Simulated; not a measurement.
We consider cubic perovskite CsPbF3, described by HSE06 (PAW).

Settings: plane-wave cutoff 460 eV, 6×6×6 k mesh, Fermi–Dirac smearing 0.01 eV, scalar-relativistic PAW data made under PBE.

Response to compression and expansion:

| V (Å³/atom) | P (GPa) | direct gap at Γ (eV) | smallest gap on the k mesh (eV) |
|---|---|---|---|
| 21.898 | 2.44 | 10.171 | 3.650 |
| 22.474 | 1.14 | 10.006 | 3.787 |
| 23.146 | -0.16 | 9.824 | 3.933 |
| 23.626 | -0.96 | 9.699 | 4.028 |
| 24.203 | -1.81 | 9.556 | 4.134 |

The fundamental gap (3.91 eV at the equilibrium volume, on the SCF mesh) lies elsewhere than Γ–Γ.

Note: the relaxation could not lower the start's symmetry, so the cell can be a saddle point above a distorted one; the volume lies 6 % above that of the published cell.

Spin–orbit coupling is not included; with these elements it can move the gap by several tenths of an eV or more.
